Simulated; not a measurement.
Cell and atoms of liquid or glassy (it is in mid-quench) W₂₀Si₁₀N₂₀: The frame is taken from the quench, at a set temperature of 2392 K (mean kinetic temperature of the ramp that ends there 2626 K), run with the CHGNet potential and a short-range wall. N atoms were pushed apart under 1.9 Å during the dynamics, to hinder bonds among them. The volume is set by the preparation, not predicted. It is a model cell: composition and starting density were chosen by hand, and all elements were melted together. Formal charges leave 100 electrons over. Levels lie close to the Fermi energy in this frame, and no moments were tried. The stretch lasted under a few ps.

```
W2N2Si
1.0
    8.64976     0.00000     0.00000
    0.00000     8.64976     0.00000
    0.00000     0.00000     8.64976
W Si N
20 10 20
Direct
  0.48240   0.56706   0.03746
  0.80341   0.23553   0.63514
  0.67975   0.84365   0.88343
  0.61060   0.97710   0.19263
  0.06400   0.14413   0.46226
  0.23567   0.95205   0.67145
  0.25635   0.91048   0.15094
  0.71462   0.51261   0.70718
  0.95010   0.91487   0.25473
  0.91362   0.93782   0.62465
  0.94905   0.70145   0.89731
  0.41872   0.08284   0.43530
  0.72620   0.71343   0.17886
  0.41597   0.23502   0.16757
  0.30292   0.66181   0.74289
  0.97334   0.37079   0.85547
  0.08178   0.99376   0.92746
  0.09903   0.66836   0.31775
  0.18239   0.43904   0.52211
  0.89018   0.17683   0.17531
  0.51583   0.81500   0.59514
  0.47599   0.30282   0.85973
  0.46134   0.01281   0.96485
  0.50512   0.74415   0.34250
  0.72104   0.02338   0.46825
  0.73544   0.33754   0.99263
  0.48425   0.36852   0.47561
  0.86280   0.41058   0.39918
  0.52814   0.05296   0.70203
  0.95082   0.64650   0.57552
  0.53930   0.64862   0.79404
  0.21387   0.84896   0.46201
  0.99512   0.14817   0.76964
  0.82220   0.55229   0.26834
  0.26159   0.84941   0.88194
  0.09507   0.54061   0.71455
  0.65497   0.21093   0.14886
  0.46951   0.41476   0.27005
  0.24410   0.18372   0.54454
  0.38738   0.50622   0.61128
  0.08257   0.78604   0.09516
  0.73213   0.64538   0.95816
  0.79641   0.73877   0.70925
  0.06873   0.26234   0.01511
  0.32685   0.41976   0.95376
  0.09724   0.44915   0.30933
  0.33378   0.67247   0.19616
  0.16539   0.08842   0.25801
  0.68472   0.39176   0.51552
  0.82813   0.96381   0.05926
```

Computed with PBE, scalar-relativistic without spin-orbit coupling (plane waves to 420 eV, PAW). Sampling: one k-point at (1/4, 1/4, 1/4); Fermi-Dirac width 0.1 eV; no spin polarisation. One k-point is coarse where levels lie close to the Fermi energy, as here: forces can move by some tenths of an eV/Å on a denser mesh.

### Question
What static pressure (without the ions' kinetic part) does the frame have on this sampling and cutoff?

### Answer
69.9 kbar

### Question
Give the DFT forces beside those of the CHGNet potential, and the mean absolute difference of the components.

### Answer

```json
[
 {"atom": "W1", "Fx": "-1.09", "Fy": "-0.29", "Fz": "-0.08", "Fx CHGNet": "-1.93", "Fy CHGNet": "-1.06", "Fz CHGNet": "-0.37"},
 {"atom": "W2", "Fx": "2.31", "Fy": "-3.38", "Fz": "2.72", "Fx CHGNet": "-0.21", "Fy CHGNet": "-1.78", "Fz CHGNet": "2.29"},
 {"atom": "W3", "Fx": "-1.35", "Fy": "3.50", "Fz": "-1.59", "Fx CHGNet": "-1.29", "Fy CHGNet": "2.74", "Fz CHGNet": "-1.30"},
 {"atom": "W4", "Fx": "-0.02", "Fy": "2.59", "Fz": "0.44", "Fx CHGNet": "0.45", "Fy CHGNet": "2.30", "Fz CHGNet": "1.47"},
 {"atom": "W5", "Fx": "-6.15", "Fy": "-0.11", "Fz": "-3.45", "Fx CHGNet": "-5.94", "Fy CHGNet": "-0.11", "Fz CHGNet": "-3.27"},
 {"atom": "W6", "Fx": "1.49", "Fy": "-0.32", "Fz": "-1.79", "Fx CHGNet": "0.90", "Fy CHGNet": "0.22", "Fz CHGNet": "-1.50"},
 {"atom": "W7", "Fx": "4.19", "Fy": "0.02", "Fz": "1.98", "Fx CHGNet": "4.39", "Fy CHGNet": "-0.16", "Fz CHGNet": "1.62"},
 {"atom": "W8", "Fx": "-0.40", "Fy": "2.16", "Fz": "1.60", "Fx CHGNet": "-1.12", "Fy CHGNet": "1.95", "Fz CHGNet": "2.30"},
 {"atom": "W9", "Fx": "-0.75", "Fy": "0.08", "Fz": "1.31", "Fx CHGNet": "-0.27", "Fy CHGNet": "0.20", "Fz CHGNet": "1.82"},
 {"atom": "W10", "Fx": "1.84", "Fy": "-1.36", "Fz": "3.99", "Fx CHGNet": "2.68", "Fy CHGNet": "-2.67", "Fz CHGNet": "4.45"},
 {"atom": "W11", "Fx": "1.48", "Fy": "-1.68", "Fz": "0.32", "Fx CHGNet": "2.14", "Fy CHGNet": "-0.36", "Fz CHGNet": "-0.60"},
 {"atom": "W12", "Fx": "0.46", "Fy": "-1.45", "Fz": "0.49", "Fx CHGNet": "-0.11", "Fy CHGNet": "-1.86", "Fz CHGNet": "-0.78"},
 {"atom": "W13", "Fx": "2.78", "Fy": "-1.29", "Fz": "-0.72", "Fx CHGNet": "2.38", "Fy CHGNet": "-0.72", "Fz CHGNet": "-1.02"},
 {"atom": "W14", "Fx": "0.94", "Fy": "0.60", "Fz": "-0.86", "Fx CHGNet": "-0.33", "Fy CHGNet": "0.26", "Fz CHGNet": "-1.40"},
 {"atom": "W15", "Fx": "0.04", "Fy": "-0.22", "Fz": "1.28", "Fx CHGNet": "0.27", "Fy CHGNet": "-1.16", "Fz CHGNet": "1.74"},
 {"atom": "W16", "Fx": "1.49", "Fy": "0.25", "Fz": "-0.83", "Fx CHGNet": "2.46", "Fy CHGNet": "-0.63", "Fz CHGNet": "-0.13"},
 {"atom": "W17", "Fx": "-2.64", "Fy": "1.41", "Fz": "-0.85", "Fx CHGNet": "-2.47", "Fy CHGNet": "1.76", "Fz CHGNet": "0.14"},
 {"atom": "W18", "Fx": "3.05", "Fy": "-0.08", "Fz": "1.00", "Fx CHGNet": "1.69", "Fy CHGNet": "0.14", "Fz CHGNet": "-0.23"},
 {"atom": "W19", "Fx": "-1.51", "Fy": "0.32", "Fz": "0.14", "Fx CHGNet": "-0.46", "Fy CHGNet": "-1.28", "Fz CHGNet": "0.16"},
 {"atom": "W20", "Fx": "1.16", "Fy": "3.60", "Fz": "-2.50", "Fx CHGNet": "1.41", "Fy CHGNet": "1.93", "Fz CHGNet": "-1.71"},
 {"atom": "Si21", "Fx": "-0.87", "Fy": "-0.88", "Fz": "0.69", "Fx CHGNet": "-0.48", "Fy CHGNet": "-0.29", "Fz CHGNet": "0.53"},
 {"atom": "Si22", "Fx": "-0.38", "Fy": "0.10", "Fz": "0.15", "Fx CHGNet": "0.11", "Fy CHGNet": "0.52", "Fz CHGNet": "0.84"},
 {"atom": "Si23", "Fx": "-2.07", "Fy": "0.60", "Fz": "-1.04", "Fx CHGNet": "-2.13", "Fy CHGNet": "0.96", "Fz CHGNet": "-1.77"},
 {"atom": "Si24", "Fx": "-2.41", "Fy": "-0.03", "Fz": "-1.86", "Fx CHGNet": "-2.65", "Fy CHGNet": "0.06", "Fz CHGNet": "-1.10"},
 {"atom": "Si25", "Fx": "-1.94", "Fy": "-0.02", "Fz": "-3.28", "Fx CHGNet": "-3.19", "Fy CHGNet": "0.49", "Fz CHGNet": "-4.46"},
 {"atom": "Si26", "Fx": "-2.93", "Fy": "1.01", "Fz": "-0.42", "Fx CHGNet": "-3.37", "Fy CHGNet": "0.31", "Fz CHGNet": "-0.72"},
 {"atom": "Si27", "Fx": "0.30", "Fy": "0.38", "Fz": "-1.03", "Fx CHGNet": "-0.02", "Fy CHGNet": "0.44", "Fz CHGNet": "-0.87"},
 {"atom": "Si28", "Fx": "1.19", "Fy": "-1.28", "Fz": "-0.29", "Fx CHGNet": "1.26", "Fy CHGNet": "-0.69", "Fz CHGNet": "-0.35"},
 {"atom": "Si29", "Fx": "1.06", "Fy": "1.77", "Fz": "0.49", "Fx CHGNet": "1.43", "Fy CHGNet": "1.54", "Fz CHGNet": "0.88"},
 {"atom": "Si30", "Fx": "0.43", "Fy": "-0.58", "Fz": "0.14", "Fx CHGNet": "0.52", "Fy CHGNet": "-0.28", "Fz CHGNet": "0.64"},
 {"atom": "N31", "Fx": "-3.04", "Fy": "1.65", "Fz": "1.12", "Fx CHGNet": "-1.50", "Fy CHGNet": "0.83", "Fz CHGNet": "0.71"},
 {"atom": "N32", "Fx": "-1.17", "Fy": "-1.06", "Fz": "-1.29", "Fx CHGNet": "-0.58", "Fy CHGNet": "-0.43", "Fz CHGNet": "-0.89"},
 {"atom": "N33", "Fx": "-1.21", "Fy": "-1.27", "Fz": "-1.87", "Fx CHGNet": "-0.83", "Fy CHGNet": "-0.80", "Fz CHGNet": "-1.81"},
 {"atom": "N34", "Fx": "0.90", "Fy": "-1.11", "Fz": "1.55", "Fx CHGNet": "1.48", "Fy CHGNet": "-1.26", "Fz CHGNet": "1.19"},
 {"atom": "N35", "Fx": "0.26", "Fy": "0.58", "Fz": "0.80", "Fx CHGNet": "0.48", "Fy CHGNet": "0.50", "Fz CHGNet": "0.69"},
 {"atom": "N36", "Fx": "-1.27", "Fy": "0.77", "Fz": "1.38", "Fx CHGNet": "-0.87", "Fy CHGNet": "0.64", "Fz CHGNet": "1.44"},
 {"atom": "N37", "Fx": "0.56", "Fy": "0.25", "Fz": "-0.24", "Fx CHGNet": "1.01", "Fy CHGNet": "0.38", "Fz CHGNet": "-0.02"},
 {"atom": "N38", "Fx": "-0.52", "Fy": "1.59", "Fz": "0.51", "Fx CHGNet": "0.27", "Fy CHGNet": "0.93", "Fz CHGNet": "0.90"},
 {"atom": "N39", "Fx": "3.89", "Fy": "1.55", "Fz": "2.90", "Fx CHGNet": "4.72", "Fy CHGNet": "2.21", "Fz CHGNet": "3.86"},
 {"atom": "N40", "Fx": "1.40", "Fy": "-3.34", "Fz": "-3.27", "Fx CHGNet": "0.24", "Fy CHGNet": "-2.11", "Fz CHGNet": "-2.66"},
 {"atom": "N41", "Fx": "-3.07", "Fy": "-1.45", "Fz": "-1.23", "Fx CHGNet": "-2.56", "Fy CHGNet": "-1.61", "Fz CHGNet": "-1.17"},
 {"atom": "N42", "Fx": "1.53", "Fy": "-2.61", "Fz": "3.04", "Fx CHGNet": "0.28", "Fy CHGNet": "-2.98", "Fz CHGNet": "1.61"},
 {"atom": "N43", "Fx": "1.50", "Fy": "0.15", "Fz": "-2.19", "Fx CHGNet": "1.74", "Fy CHGNet": "0.13", "Fz CHGNet": "-1.59"},
 {"atom": "N44", "Fx": "-1.04", "Fy": "-2.20", "Fz": "2.63", "Fx CHGNet": "-1.50", "Fy CHGNet": "-1.36", "Fz CHGNet": "1.41"},
 {"atom": "N45", "Fx": "1.97", "Fy": "-0.22", "Fz": "-0.11", "Fx CHGNet": "2.47", "Fy CHGNet": "0.30", "Fz CHGNet": "0.34"},
 {"atom": "N46", "Fx": "0.12", "Fy": "-1.57", "Fz": "0.51", "Fx CHGNet": "0.62", "Fy CHGNet": "-0.65", "Fz CHGNet": "0.52"},
 {"atom": "N47", "Fx": "0.80", "Fy": "1.11", "Fz": "1.23", "Fx CHGNet": "0.52", "Fy CHGNet": "1.19", "Fz CHGNet": "0.34"},
 {"atom": "N48", "Fx": "-0.11", "Fy": "0.66", "Fz": "0.30", "Fx CHGNet": "-0.33", "Fy CHGNet": "0.50", "Fz CHGNet": "-0.01"},
 {"atom": "N49", "Fx": "-0.83", "Fy": "1.21", "Fz": "-1.21", "Fx CHGNet": "-1.08", "Fy CHGNet": "0.74", "Fz CHGNet": "-1.56"},
 {"atom": "N50", "Fx": "-0.37", "Fy": "-0.08", "Fz": "-0.72", "Fx CHGNet": "-0.69", "Fy CHGNet": "0.10", "Fz CHGNet": "-0.62"}
]
```
(forces in eV/Å)
Mean absolute difference 0.543 eV/Å against an r.m.s. DFT component of 1.69 eV/Å.
